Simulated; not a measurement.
Starting geometry of a relaxation of a model of amorphous Si22O45 on fcc Al (111), as a machine-learned potential (CHGNet) left it. It is a model cell: composition and starting density were chosen by hand.

```
CELL_PARAMETERS angstrom
      8.57429     0.00000     0.00000
      0.00000     9.90074     0.00000
      0.00000     0.00000    21.20340
ATOMIC_POSITIONS crystal
  Al 0.87642 0.30146 0.94031
  Al 0.02221 0.56250 0.01102
  Al 0.88270 0.77176 0.91096
  Al 0.00511 0.04898 0.01006
  Al 0.20151 0.30549 0.01827
  Al 0.37470 0.55218 0.01226
  Al 0.18809 0.80481 0.01527
  Al 0.37178 0.06013 0.00886
  Al 0.50384 0.31382 0.92458
  Al 0.70235 0.55883 0.99947
  Al 0.55618 0.80645 0.00114
  Al 0.70765 0.06119 0.98909
  Al 0.17073 0.08971 0.13535
  Al 0.00797 0.33545 0.12695
  Al 0.16059 0.59696 0.12611
  Al 0.00482 0.84351 0.12707
  Al 0.50190 0.09259 0.12244
  Al 0.34139 0.34250 0.12884
  Al 0.49788 0.58934 0.12656
  Al 0.33655 0.84090 0.13076
  Al 0.83903 0.08640 0.11970
  Al 0.68204 0.33401 0.13487
  Al 0.82319 0.59002 0.11671
  Al 0.66667 0.84150 0.11913
  Al 0.00194 0.00506 0.24359
  Al 0.16496 0.26181 0.23719
  Al 0.98404 0.51465 0.22460
  Al 0.16550 0.75864 0.24064
  Al 0.33584 0.00777 0.24030
  Al 0.49415 0.25364 0.23449
  Al 0.32338 0.51218 0.23395
  Al 0.50160 0.76005 0.23889
  Al 0.66998 0.01272 0.22934
  Al 0.84463 0.25666 0.24523
  Al 0.65556 0.51135 0.23466
  Al 0.82593 0.75873 0.23002
  Al 0.12315 0.14303 0.44553
  Al 0.25915 0.37836 0.34526
  Al 0.12016 0.64789 0.35305
  Al 0.28958 0.87868 0.44179
  Al 0.41339 0.12896 0.35009
  Al 0.62272 0.39583 0.34893
  Al 0.44818 0.61497 0.42337
  Al 0.60366 0.88494 0.34665
  Al 0.77400 0.15722 0.38508
  Al 0.91816 0.39857 0.40708
  Al 0.81917 0.64219 0.44379
  Al 0.96486 0.90234 0.35962
  Si 0.55936 0.44396 0.62424
  Si 0.10019 0.90630 0.81128
  Si 0.91049 0.70245 0.61474
  Si 0.49385 0.57646 0.71408
  Si 0.13115 0.17633 0.55998
  Si 0.10109 0.87211 0.59369
  Si 0.69466 0.77531 0.55493
  Si 0.81551 0.73297 0.72071
  Si 0.78029 0.23031 0.69510
  Si 0.71030 0.02969 0.74840
  Si 0.99471 0.34795 0.80606
  Si 0.37164 0.09038 0.75568
  Si 0.36246 0.17980 0.61961
  Si 0.96885 0.65691 0.80613
  Si 0.29425 0.65903 0.56225
  Si 0.91409 0.04945 0.85706
  Si 0.05175 0.59742 0.69836
  Si 0.27961 0.70419 0.67186
  Si 0.99812 0.47861 0.55601
  Si 0.61422 0.08051 0.59410
  Si 0.53655 0.58995 0.53345
  Si 0.37287 0.36848 0.81968
  O  0.86972 0.46938 0.96570
  O  0.17613 0.53367 0.53936
  O  0.43213 0.46030 0.38065
  O  0.10788 0.96896 0.41825
  O  0.53300 0.97347 0.96427
  O  0.29091 0.13753 0.69013
  O  0.01352 0.31399 0.56747
  O  0.26016 0.22034 0.39233
  O  0.22503 0.87036 0.65373
  O  0.27405 0.71123 0.40752
  O  0.40343 0.34573 0.62307
  O  0.91662 0.50026 0.48345
  O  0.20820 0.80654 0.52967
  O  0.70475 0.72119 0.95221
  O  0.74018 0.03818 0.82679
  O  0.93096 0.28538 0.74109
  O  0.43837 0.96529 0.39146
  O  0.03255 0.72690 0.96730
  O  0.43277 0.49800 0.77904
  O  0.77181 0.78962 0.48537
  O  0.82066 0.30085 0.33335
  O  0.04448 0.02520 0.57794
  O  0.53440 0.47058 0.96738
  O  0.35839 0.22306 0.97095
  O  0.80773 0.89966 0.72142
  O  0.68836 0.22374 0.94767
  O  0.94551 0.22662 0.86324
  O  0.03479 0.22109 0.97961
  O  0.93505 0.22249 0.43060
  O  0.91683 0.48955 0.82939
  O  0.52385 0.99578 0.74165
  O  0.95448 0.72936 0.38996
  O  0.44056 0.22793 0.78929
  O  0.36828 0.72587 0.97921
  O  0.19578 0.47345 0.98063
  O  0.75092 0.50941 0.39112
  O  0.57866 0.22219 0.38447
  O  0.87298 0.98485 0.93366
  O  0.18244 0.35618 0.81298
  O  0.60268 0.91913 0.57236
  O  0.77471 0.97782 0.38314
  O  0.25322 0.01523 0.80458
  O  0.09665 0.47082 0.37804
  O  0.63832 0.67764 0.73319
  O  0.19018 0.97475 0.98126
```

Calculation: PBE, scalar-relativistic without spin-orbit coupling (plane waves to 420 eV, PAW). Sampling: a 2×2×1 Γ-centred mesh; Fermi-Dirac width 0.1 eV; no spin polarisation. The cell may change along c alone.

Neighbours within Al-Al 2.66 Å, Al-Si 2.55 Å, Al-O 2.16 Å, Si-Si 2.60 Å, Si-O 2.02 Å, O-O 1.58 Å count as bonded. Two cations that share two anions don't count as bonded, nor two that share one unless they lie closer than Al-Al 2.59 Å, Al-Si 2.48 Å, Si-Si 2.38 Å.

Problem. What does the relaxation do?

Solution. The energy falls by 61 meV/atom in 38 steps, and the largest force component goes from 1.62 to 0.023 eV/Å. The run converged. The volume changes by -3.2 %, to 1741.8 Å³ (the energy change holds a step of up to some meV/atom where a fresh plane-wave basis is taken at the new cell). Stress components of up to 0.9 GPa stay. Mean coordination at one set of cut-offs (metal atoms count anions alone where O, N, F or Cl are present; crystal and film together): Al 1.60 to 1.62, Si 3.64 to 3.86, O 2.62 to 2.62.

Problem. Which 12 atoms move most, and how (Å, apart from the cell's own change and a common shift)?

Solution. 
| atom | dx | dy | dz |
|---|---|---|---|
| Al23 | 0.69 | 0.86 | 0.15 |
| Al17 | 0.67 | 0.85 | 0.13 |
| Al19 | 0.66 | 0.86 | -0.11 |
| Al24 | 0.63 | 0.82 | 0.23 |
| Al15 | 0.65 | 0.82 | 0.04 |
| Al20 | 0.58 | 0.87 | 0.04 |
| Al13 | 0.54 | 0.84 | -0.19 |
| Al22 | 0.51 | 0.83 | -0.28 |
| Al18 | 0.60 | 0.81 | -0.03 |
| Al14 | 0.52 | 0.85 | -0.08 |
| Al16 | 0.50 | 0.83 | 0.13 |
| Al21 | 0.55 | 0.79 | -0.14 |
